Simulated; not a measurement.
# SiC (zinc blende, 3C), cut as finite rod along [001] centred on a ring, 98 atoms (Si49C49) under an ending of 64 hydrogen atoms, 1.25 nm across, dimers on {100} faces

Calculation: PBE (plane waves to 420 eV, PAW).

k-points: zone centre alone; occupations: Fermi-Dirac, 0.020 eV; spin polarisation not allowed. No spin-orbit coupling.

 The relaxation kept the symmetry of its start, so a lower minimum of less symmetry isn't excluded.

Levels round the gap, from the highest filled one. The participation number counts the atoms that a level spreads over, the last column its weight on the outer atoms and the ending.

```tsv
level	E (eV)	participation number	weight
filled, level 221	(withheld)	73	0.64
filled, level 222	-0.45	51	0.67
filled, level 223	-0.42	30	0.85
filled, level 224	-0.38	38	0.67
filled, level 225	-0.27	41	0.74
filled, level 226	-0.19	35	0.80
filled, level 227	-0.11	40	0.72
filled, level 228	0.00	14	0.86
empty, level 229	(withheld)	76	0.62
empty, level 230	3.24	74	0.53
empty, level 231	3.28	81	0.63
empty, level 232	3.34	65	0.72
empty, level 233	3.37	83	0.71
empty, level 234	3.44	87	0.66
empty, level 235	3.66	94	0.76
empty, level 236	(withheld)	96	0.73
```

**Question.** Some entries are withheld; supply them.

**Answer.** 
- empty, level 229, E (eV): 3.20
- empty, level 236, E (eV): 3.70
- filled, level 221, E (eV): -0.46
